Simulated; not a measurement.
HfC, response to strain

The parent structure is HfC in the rock salt structure (space group Fm-3m, No. 225; a = 4.651 Å; relaxed with 0.1 eV smearing). Axes: x, y, z lie along the cube axes.

Strains are applied to the cell and any free atomic positions relax; under biaxial strain the out-of-plane vector relaxes too.

Computed with PBE, no spin-orbit coupling.

Notes on the quantities. energy relative to the base: free energy F; in-plane stress: mean in-plane stress (compression positive).

```json
[
 {"change": "base", "out-of-plane strain": "–", "energy relative to the base": "0 meV/atom", "in-plane stress": "–", "shortest interatomic distance": "2.326 Å"},
 {"change": "biaxial strain −3.00 %, plane normal [001], relaxed out of plane", "out-of-plane strain": "+1.28 %", "energy relative to the base": "+44 meV/atom", "in-plane stress": "+20.0 GPa", "shortest interatomic distance": "2.256 Å"},
 {"change": "biaxial strain −2.50 %, plane normal [001], relaxed out of plane", "out-of-plane strain": "+1.06 %", "energy relative to the base": "+30 meV/atom", "in-plane stress": "+16.2 GPa", "shortest interatomic distance": "2.268 Å"},
 {"change": "biaxial strain −0.50 %, plane normal [001], relaxed out of plane", "out-of-plane strain": "+0.21 %", "energy relative to the base": "+1.1 meV/atom", "in-plane stress": "+2.9 GPa", "shortest interatomic distance": "2.314 Å"},
 {"change": "biaxial strain +0.50 %, plane normal [001], relaxed out of plane", "out-of-plane strain": "-0.20 %", "energy relative to the base": "+1.1 meV/atom", "in-plane stress": "-2.7 GPa", "shortest interatomic distance": "2.321 Å"},
 {"change": "biaxial strain +1.00 %, plane normal [001], relaxed out of plane", "out-of-plane strain": "-0.40 %", "energy relative to the base": "+4.2 meV/atom", "in-plane stress": "-5.3 GPa", "shortest interatomic distance": "2.316 Å"},
 {"change": "biaxial strain +1.50 %, plane normal [001], relaxed out of plane", "out-of-plane strain": "-0.59 %", "energy relative to the base": "+9.4 meV/atom", "in-plane stress": "-7.7 GPa", "shortest interatomic distance": "2.312 Å"},
 {"change": "biaxial strain +2.00 %, plane normal [001], relaxed out of plane", "out-of-plane strain": "-0.78 %", "energy relative to the base": "+16 meV/atom", "in-plane stress": "-9.9 GPa", "shortest interatomic distance": "2.307 Å"},
 {"change": "biaxial strain +2.50 %, plane normal [001], relaxed out of plane", "out-of-plane strain": "___", "energy relative to the base": "___", "in-plane stress": "___", "shortest interatomic distance": "___"},
 {"change": "biaxial strain +3.00 %, plane normal [001], relaxed out of plane", "out-of-plane strain": "-1.16 %", "energy relative to the base": "+36 meV/atom", "in-plane stress": "-14.1 GPa", "shortest interatomic distance": "2.299 Å"}
]
```

Q: Fill in the withheld entries from the trend.

A: 
- biaxial strain +2.50 %, plane normal [001], relaxed out of plane, out-of-plane strain: -0.97 %
- biaxial strain +2.50 %, plane normal [001], relaxed out of plane, energy relative to the base: +25 meV/atom
- biaxial strain +2.50 %, plane normal [001], relaxed out of plane, in-plane stress: -12.1 GPa
- biaxial strain +2.50 %, plane normal [001], relaxed out of plane, shortest interatomic distance: 2.303 Å

Stability against distortions was not tested. The final runs are not spin-polarised.
